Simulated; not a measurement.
# Step by step: formation energy of BeB12 (Fm-3m) from the elements

This concerns the formation energy of BeB12 (Fm-3m) from the elements. Reaction: Be (hcp) + 12 B (R-3m) → BeB12 (Fm-3m). The sign is products less reactants. The value is per atom of the solid.

BeB12 (Fm-3m), 13 atoms in the cell; this is a cell whose start was taken from, or built on, an entry of a structure database, and that this text hasn't matched to a measured one. Conventional cell: a = b = c = 7.374 Å, α = β = γ = 90.00°.

Method: PAW, neutral cells at 0 K with nuclei at rest, on structures from PBE. The program runs with its default PAW set. Other levels take these structures, unless marked own geometry. The lattices are those relaxed with PBE, so at other levels the solids can be strained, which adds to the spread. A dispersion term (D3(BJ), or D4 for r2SCAN) was computed beside these levels and is taken off wherever the name lacks it.

Total energies of the cells in eV, at zero smearing width. They compare only within one column; the weights balance every element.

```csv
cell,atoms,weight,r2SCAN,r2SCAN (own geometry)
BeB12 (Fm-3m),13,+2,-1968.65965,-1968.66081
Be (hcp),2,−1,-186.67522,-186.67523
B (R-3m),12,−2,-1878.64446,-1878.64800
```

r2SCAN: 2 × (-1968.65965) − (-186.67522) − 2 × (-1878.64446) = 6.645 eV; dividing by 26 atoms gives 0.26 eV/atom.

r2SCAN (own geometry): 2 × (-1968.66081) − (-186.67523) − 2 × (-1878.64800) = 6.650 eV; dividing by 26 atoms gives 0.26 eV/atom.

What follows from the r2SCAN value: A formula unit of BeB12 has 13 atoms, so it forms with 0.2556 × 13 = 3.323 eV, or 320.6 kJ/mol at 96.485 kJ/mol per eV.
